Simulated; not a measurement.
Take CdS in the zinc blende structure (space group F-43m, No. 216; a = 5.8248 Å) as the base. Axes: x, y, z lie along the cube axes.

Modification: uniaxial stress, 8 GPa tension along x, with the cell and atoms free to relax against it.

The values are results of PBEsol (PAW; 420 eV plane waves; without spin-orbit coupling), earlier PAW set, not measurements.

Give the band edges at the high-symmetry points of the new zone, measured from its valence-band maximum.


| point | valence edge (eV) | conduction edge (eV) |
|---|---|---|
| Γ | 0.00 | 0.44 |
| X | -2.08 | 2.92 |
| P | -2.29 | 4.18 |
| N | -0.42 | 2.06 |
| M | -1.35 | 3.90 |
| S | -0.81 | 4.61 |
| S₀ | -0.81 | 4.61 |
| R | -2.28 | 4.08 |
| G | -2.28 | 4.08 |

The gap is 0.44 eV, direct at Γ.

Load acts through the strain it causes; cell and atoms are relaxed under it. Stability under load was not tested beyond the relaxation. Under this tension the cell becomes tetragonal (I-4m2, a = 3.836 Å, c = 6.866 Å, with c along x): a strongly stretched zinc blende in which each atom keeps its four neighbours. k-point labels follow each cell's own Brillouin zone.
